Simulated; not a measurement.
Worked example: self-consistent single point of CsGeBr3 (P1, 5 atoms in the cell) in the unnamed code.

Level of theory: LDA (PW92), PAW files made with PBE (plane waves; the unnamed code).

```
CsGeBr3
1.0
    5.53333     0.00000     0.00000
    0.00000     5.53333     0.00000
    0.00000     0.00000     5.53333
Cs Ge Br
1 1 3
Direct
  0.00177   0.00335   0.99887
  0.50376   0.48010   0.51087
  0.51306   0.52148   0.99795
  0.00450   0.51031   0.49196
  0.47691   0.98476   0.50035
```

Reference input (self-consistent single point, DFT, PBEsol, plane waves, PAW files made with PBE): basis.ecutwfc = 420 eV; kpoints.mp_grid.grid = 3 3 3; hamiltonian.xc = pbesol; hamiltonian.pseudopotentials = {kind: paw} (the program's default PAW files); scf.occupations.method = fermi_dirac; scf.occupations.width = 0.01 eV. This run's input differs from it in these lines:

Unnamed-code input:
```diff
@@ -16,3 +16,3 @@
 hamiltonian:
-  xc: pbesol
+  xc: lda
   pseudopotentials: { paw: { folder: ./paw }, kind: paw }
```

Output (repeated stretches shortened):

```
SCF iter   1: F=—  HF=-17809.123456 eV  |F-HF|=—  |Δ(HF+E_count)|=         —  Δρ=2.60e-2  dr2=2.35e0  ethr=3.10e-3  ⟨swp⟩=6.6  Hψ=1783  notcnv=0
all-band conjugate gradients solve this SCF's bands
preconditioner: auto → Resta (q_TF=auto, 2.179 Å⁻¹)
SCF iter   2: F=—  HF=-17808.316946 eV  |F-HF|=—  |Δ(HF+E_count)|=   8.07e-1  Δρ=1.11e-2  dr2=6.27e-1  ethr=3.10e-3  ⟨swp⟩=3.7  Hψ=846  notcnv=0  defer=14
   [... lines left out ...]
SCF iter   5: F=—  HF=-17807.970432 eV  |F-HF|=—  |Δ(HF+E_count)|=   4.31e-3  Δρ=6.08e-4  dr2=7.11e-4  ethr=1.76e-5  ⟨swp⟩=3.4  Hψ=854  notcnv=0  defer=15
SCF iter   6: F=—  HF=-17807.970475 eV  |F-HF|=—  |Δ(HF+E_count)|=   4.29e-5  Δρ=1.06e-4  dr2=1.62e-5  ethr=1.61e-6  ⟨swp⟩=2.7  Hψ=695  notcnv=0  defer=14
SCF iter   7: F=—  HF=-17807.970488 eV  |F-HF|=—  |Δ(HF+E_count)|=   1.27e-5  Δρ=1.06e-5  dr2=1.73e-7  ethr=3.68e-8  ⟨swp⟩=2.0  Hψ=545  notcnv=0  defer=14
SCF iter   8: F=-17807.970488 eV  HF=-17807.970488 eV  |F-HF|=4.74e-9  |Δ(HF+E_count)|=   2.84e-7  Δρ=2.29e-6  dr2=8.09e-9  ethr=2.27e-10  ⟨swp⟩=12.9  Hψ=1972  notcnv=0
SCF 1 converged in 8 iterations: F = -17807.970488 eV  dr2 = 8.09e-9
Free energy (F): -17807.970488 eV
Internal energy: -17807.970488 eV  (E = F + TS)
E sigma→0 (E₀):  -17807.970488 eV
Fermi energy:    4.471530 eV
--- Forces (eV/Å), atoms counted from 1 ---
  atom   1  Cs    -0.00405806    -0.00592227     0.00409389
  atom   2  Ge    -0.04105973     0.14699758    -0.00881368
  atom   3  Br    -0.03971790    -0.21823453    -0.07333400
  atom   4  Br    -0.06793482    -0.16528844     0.06202881
  atom   5  Br     0.15276649     0.24245545     0.01601611
--- Stress (GPa, compression-positive) ---
       -2.522098       0.012023      -0.008146
        0.012023      -2.573459      -0.082121
       -0.008146      -0.082121      -2.465358
  P = ⅓ Tr σ = -2.5203 GPa (-25.203 kbar)
  The stress holds the Pulay correction. Without it, at fixed plane waves, as pw.x and ABINIT print it: P = -2.5343 GPa
```

The run converged in 8 iterations. Against the reference run the pressure goes from -1.23 to -2.52 GPa, the largest force hardly changes (0.295 to 0.287 eV/Å) and the gap on the mesh moves little (3.200 to 3.197 eV). That is not the crystal's gap: the 3 × 3 × 3 mesh misses the zone corner R, where cubic halide perovskites have their band edges, so the true gap at either level is much smaller.

The starting cell comes from a database of computed structures (which also holds hypothetical and non-ambient phases and stackings), without a prior relaxation at this level. Its atoms were displaced at random from the sites of space group no. 221. The unnamed code's pressure includes its estimate of the finite-basis (Pulay) stress.
